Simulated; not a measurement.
Take FeS2 (space group Pnnm, No. 58; a = 4.367 Å, b = 5.333 Å, c = 3.344 Å; non-magnetic) as the base.

Structures relaxed with PBEsol, without spin-orbit coupling, earlier PAW set.

Base:

Simulated powder pattern, Cu Kα1, λ = 1.54056 Å (kinematic, ideal powder, no thermal factors, no anomalous dispersion; the 10 strongest lines at most, above 2 %, up to 2θ = 90°):

```json
[
 {"2θ (°)": "26.35", "I/Imax (%)": "71", "hkl": "(110)"},
 {"2θ (°)": "33.58", "I/Imax (%)": "30", "hkl": "(020)"},
 {"2θ (°)": "33.73", "I/Imax (%)": "100", "hkl": "(101)"},
 {"2θ (°)": "37.82", "I/Imax (%)": "49", "hkl": "(111)"},
 {"2θ (°)": "39.56", "I/Imax (%)": "42", "hkl": "(120)"},
 {"2θ (°)": "48.33", "I/Imax (%)": "40", "hkl": "(121)"},
 {"2θ (°)": "52.89", "I/Imax (%)": "83", "hkl": "(211)"},
 {"2θ (°)": "54.86", "I/Imax (%)": "29", "hkl": "(002)"},
 {"2θ (°)": "55.79", "I/Imax (%)": "19", "hkl": "(130)"},
 {"2θ (°)": "58.77", "I/Imax (%)": "34", "hkl": "(031)"}
]
```

After one change:

Simulated powder pattern, Cu Kα1, λ = 1.54056 Å (kinematic, ideal powder, no thermal factors, no anomalous dispersion; the 10 strongest lines at most, above 2 %, up to 2θ = 90°):

| 2θ (°) | I/Imax (%) |
|---|---|
| 26.61 | 70 |
| 33.87 | 29 |
| 34.05 | 100 |
| 38.17 | 48 |
| 39.93 | 41 |
| 48.79 | 40 |
| 53.44 | 81 |
| 55.38 | 29 |
| 56.31 | 18 |
| 59.32 | 33 |

Task: Which of these changes matches the shifts?
(A) pressure 10 GPa
(B) pressure 7.5 GPa
(C) pressure 5 GPa
(D) pressure 0.3 GPa

Result: C, pressure 5 GPa. Its volume per atom is 12.64 Å³ against 12.98 Å³, and its space group is Pnnm (No. 58).

Load acts through the strain it causes; cell and atoms are relaxed under it. No phonon test of stability was made. Competing high-pressure phases were not computed. Starting moments died away, wholly or in part, for the base; another magnetic solution may exist. The final runs are not spin-polarised.
